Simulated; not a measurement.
Input and output of a self-consistent single point for Zr2HC (P3m1, 4 atoms in the cell) (unnamed code).

Computed with LDA (PW92), PAW files made with PBE (plane waves; the unnamed code).

```xyz
4
Lattice="3.3419 0.0000 0.0000 -1.6710 2.8942 0.0000 0.0000 0.0000 5.4651" Properties=species:S:1:pos:R:3 pbc="T T T"
Zr     0.0000     0.0000     4.1850
Zr     0.0000     1.9295     1.2828
H      0.0000     0.0000     2.1187
C      1.6710     0.9647     5.4423
```

Reference input (self-consistent single point, DFT, PBEsol, plane waves, PAW files made with PBE): basis.ecutwfc = 30.9 Ry; kpoints.mp_grid.grid = 13 13 7; hamiltonian.xc = pbesol; hamiltonian.pseudopotentials = {kind: paw} (the program's default PAW files); scf.occupations.method = fermi_dirac; scf.occupations.width = 0.0073 Ry. This run's input differs from it in these lines:

Unnamed-code input:
```diff
@@ -16,3 +16,3 @@
 hamiltonian:
-  xc: pbesol
+  xc: lda
   pseudopotentials: { paw: { folder: ./paw }, kind: paw }
```

Output, abridged:

```
SCF iter   1: F=—  HF=-8417.759956 eV  |F-HF|=—  |Δ(HF+E_count)|=         —  Δρ=6.80e-2  dr2=4.10e0  ethr=3.10e-3  ⟨swp⟩=5.0  Hψ=9647  notcnv=0
all-band conjugate gradients solve this SCF's bands
preconditioner: auto → Kerker (q_TF=auto, 2.469 Å⁻¹)
SCF iter   2: F=—  HF=-8416.880325 eV  |F-HF|=—  |Δ(HF+E_count)|=   8.80e-1  Δρ=2.63e-2  dr2=4.23e-1  ethr=3.10e-3  ⟨swp⟩=2.1  Hψ=4805  notcnv=0
   [... lines left out ...]
SCF iter   5: F=—  HF=-8416.752611 eV  |F-HF|=—  |Δ(HF+E_count)|=   2.51e-4  Δρ=2.81e-4  dr2=8.82e-5  ethr=6.07e-6  ⟨swp⟩=2.0  Hψ=2984  notcnv=0
SCF iter   6: F=—  HF=-8416.752594 eV  |F-HF|=—  |Δ(HF+E_count)|=   1.74e-5  Δρ=1.02e-4  dr2=1.10e-5  ethr=3.04e-7  ⟨swp⟩=2.2  Hψ=3294  notcnv=0
SCF iter   7: F=—  HF=-8416.752592 eV  |F-HF|=—  |Δ(HF+E_count)|=   2.06e-6  Δρ=2.52e-5  dr2=6.17e-7  ethr=3.79e-8  ⟨swp⟩=2.6  Hψ=3818  notcnv=0
SCF iter   8: F=-8416.752592 eV  HF=-8416.752592 eV  |F-HF|=2.28e-9  |Δ(HF+E_count)|=   1.11e-7  Δρ=4.39e-6  dr2=9.23e-9  ethr=3.45e-10  ⟨swp⟩=5.2  Hψ=10762  notcnv=0
SCF 1 converged in 8 iterations: F = -8416.752592 eV  dr2 = 9.23e-9
Free energy (F): -8416.752592 eV
Internal energy: -8416.667167 eV  (E = F + TS)
E sigma→0 (E₀):  -8416.709880 eV
Entropy (-TS):   -0.085424 eV (-21.356 meV/atom)
Fermi energy:    13.194697 eV
--- Forces (eV/Å), atoms counted from 1 ---
  atom   1  Zr     0.00000000     0.00000000     0.40147678
  atom   2  Zr    -0.00000000    -0.00000000    -0.39967767
  atom   3  H      0.00000000     0.00000000     0.04165695
  atom   4  C      0.00000000    -0.00000000    -0.04347432
--- Stress (GPa, compression-positive) ---
       -7.029843      -0.000000      -0.000000
        0.000000      -7.029843      -0.000000
       -0.000000      -0.000000      -7.237516
  P = ⅓ Tr σ = -7.0991 GPa (-70.991 kbar)
  The stress holds the Pulay correction. Without it, at fixed plane waves, as pw.x and ABINIT print it: P = -7.2006 GPa
```

The run converged in 8 iterations. Against the reference run the pressure goes from -3.86 to -7.10 GPa and the largest force goes from 0.257 to 0.401 eV/Å.

The starting cell comes from a database of computed structures (which also holds hypothetical and non-ambient phases and stackings), without a prior relaxation at this level. With a pressure of about -7 GPa the cell is away from its equilibrium volume at this level. The unnamed code's pressure includes its estimate of the finite-basis (Pulay) stress.
